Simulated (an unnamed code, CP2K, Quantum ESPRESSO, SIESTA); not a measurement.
## One structure in several programs: Sb2Te3 (P1, 5 atoms in the cell)

Self-consistent single point, at a second geometry (atoms moved at random). First geometry:

```
Sb2Te3
1.0
    2.17348     1.25486    10.69840
   -2.17348     1.25486    10.69840
    0.00000    -2.50972    10.69840
Sb Te
2 3
Direct
  0.60420   0.60420   0.60420
  0.39580   0.39580   0.39580
  0.78254   0.78254   0.78254
  0.21746   0.21746   0.21746
  0.00000   0.00000   0.00000
```

Second geometry:
```
CELL_PARAMETERS angstrom
      2.17348     1.25486    10.69840
     -2.17348     1.25486    10.69840
      0.00000    -2.50972    10.69840
ATOMIC_POSITIONS crystal
  Sb 0.59854 0.60704 0.60737
  Sb 0.40569 0.40361 0.38288
  Te 0.77584 0.77403 0.79776
  Te 0.22897 0.20835 0.21290
  Te 0.99096 0.00697 0.99910
```

Shared settings, as the unnamed code writes them: kpoints.mp_grid.grid = 4 4 4; scf.occupations.method = gaussian; scf.occupations.width = 0.0147 Ry. Potentials and cutoffs stand in the table.

```json
[
 {"code": "SIESTA", "model": "GGA PBE, numerical atomic orbitals DZP, PseudoDojo PBE standard norm-conserving potentials (rewritten from UPF to PSML)", "ΔF from the first geometry (meV/atom)": "10.4", "pressure (GPa)": "-0.47", "largest force (eV/Å)": "0.769", "cutoff": "grid 400 Ry"},
 {"code": "CP2K", "model": "PBE, GPW, DZVP-MOLOPT-SR-GTH basis, GTH-PBE potentials (GTH_POTENTIALS)", "ΔF from the first geometry (meV/atom)": "8.2", "pressure (GPa)": "0.03", "largest force (eV/Å)": "0.490", "cutoff": "grid 400 Ry"},
 {"code": "unnamed code", "model": "PBE, PAW files", "ΔF from the first geometry (meV/atom)": "7.7", "pressure (GPa)": "-0.71", "largest force (eV/Å)": "0.408", "cutoff": "30.9 Ry"},
 {"code": "Quantum ESPRESSO", "model": "PBE, PSlibrary PAW (PBE) pseudopotentials", "ΔF from the first geometry (meV/atom)": "8.1", "pressure (GPa)": "-0.80", "largest force (eV/Å)": "0.433", "cutoff": "40 Ry"}
]
```

Size of the force on each atom (eV/Å): Sizes of forces hide their directions.

```
code                Sb1    Sb2    Te3    Te4    Te5
----------------  -----  -----  -----  -----  -----
SIESTA            0.225  0.769  0.747  0.397  0.302
CP2K              0.198  0.490  0.394  0.251  0.255
unnamed           0.214  0.408  0.316  0.310  0.247
Quantum ESPRESSO  0.204  0.433  0.323  0.313  0.245
```

On the unnamed code's run: spin-orbit coupling is off.

The spread over the programs that give each value: ΔF from the first geometry within 2.7 meV/atom; pressure within 0.83 GPa; largest force within 0.361 eV/Å.

SIESTA and CP2K use small atom-centred bases, whose incompleteness enters pressures, forces and empty levels differently from a plane-wave cutoff. The unnamed code's pressure is given at a fixed set of plane waves, as the other plane-wave codes print theirs. In the force vectors, SIESTA (by 0.572) and CP2K (by 0.152) lie more than 0.08 eV/Å from the median of the plane-wave programs.

The shared mesh is coarse (it stands for a supercell whose shortest vector is 17 Å), so the values are not converged in it.

The starting cell comes from a database of computed structures (which also holds hypothetical and non-ambient phases and stackings), without a prior relaxation at this level. Its lattice was rescaled by a random factor within 2.5 % of one. For this run, on top of that: atoms moved at random.

Left out of this page: Elk (not drawn, or without a comparable value).

Keys are those of the unnamed code.
